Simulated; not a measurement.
C: response to strain

The reference is C in the diamond structure (space group Fd-3m, No. 227; a = 3.5716 Å). Axes: x, y, z lie along the cube axes.

Strains are applied to the cell and any free atomic positions relax; under biaxial strain the out-of-plane vector relaxes too.

All numbers come from DFT with PBE, PAW potentials and a 420 eV plane-wave cutoff, without spin-orbit coupling, earlier PAW set.

Candidates:
(a) tensor shear ε_yz = +3.39 %
(b) biaxial strain −3.51 %, plane normal [001], relaxed out of plane
(c) uniaxial strain ε_xx = +3.77 %

Before the change:

The band gap comes out as 4.13 eV.

Problem. Order them by band gap, highest first.

Solution. (b) biaxial strain −3.51 %, plane normal [001], relaxed out of plane (3.68 eV), (c) uniaxial strain ε_xx = +3.77 % (3.59 eV), (a) tensor shear ε_yz = +3.39 % (3.36 eV)

No phonon test of stability was made.
